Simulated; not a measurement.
A computed series for BeSe: response to strain

Consider BeSe in the zinc blende structure (space group F-43m, No. 216; a = 5.162 Å). Axes: x, y, z lie along the cube axes.

Strains are applied to the cell and any free atomic positions relax.

Calculations: r2SCAN (PAW, without spin-orbit coupling).

Candidates:
(a) strain tensor (xx, yy, zz, yz, xz, xy) = (−0.44, +0.03, −0.36, −0.31, −0.26, +0.06) %
(b) isotropic strain +4.89 %
(c) isotropic strain −4.88 %

Notes on the quantities. energy relative to the base: free energy F.

**Question.** Order them by energy relative to the base, highest first.

**Answer.** (c) isotropic strain −4.88 % (+106 meV/atom), (b) isotropic strain +4.89 % (+80 meV/atom), (a) strain tensor (xx, yy, zz, yz, xz, xy) = (−0.44, +0.03, −0.36, −0.31, −0.26, +0.06) % (+0.6 meV/atom)

No phonon test of stability was made.
